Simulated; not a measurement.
Consider CaO in the rock salt structure (space group Fm-3m, No. 225; a = 4.831 Å). Axes: x, y, z lie along the cube axes.

All numbers come from plane-wave PAW DFT at the PBE level (unnamed code 420 eV), no SOC.

For the base:

| Property | Result |
|---|---|
| Band gap | 3.66 eV |
| Smallest direct gap | 4.03 eV |
| Valence-band top at Γ | 0.00, 0.00, 0.00 eV |

One thing is altered: a pure shear with ε_xy = ε_yx = 0.0086, atoms relaxed at fixed cell.

Problem. Estimate the effect on the stress, band gap, energy relative to the base, smallest direct gap and valence-band top at Γ.

Solution. The stress (xx, yy, zz, yz, xz, xy; compression positive) amounts to (0.01, 0.01, -0.02, 0.00, 0.00, -1.30) GPa; the band gap drops by 0.03 eV, from 3.66 eV to 3.63 eV; the energy goes up by 1.0 meV/atom; the smallest direct gap drops by 0.04 eV (4.03 eV → 3.99 eV); the valence-band top at Γ (three highest levels, from the VBM) changes from 0.00, 0.00, 0.00 eV to 0.00, -0.03, -0.06 eV.

The cells carry an imposed strain or load. No phonon test of stability was made.
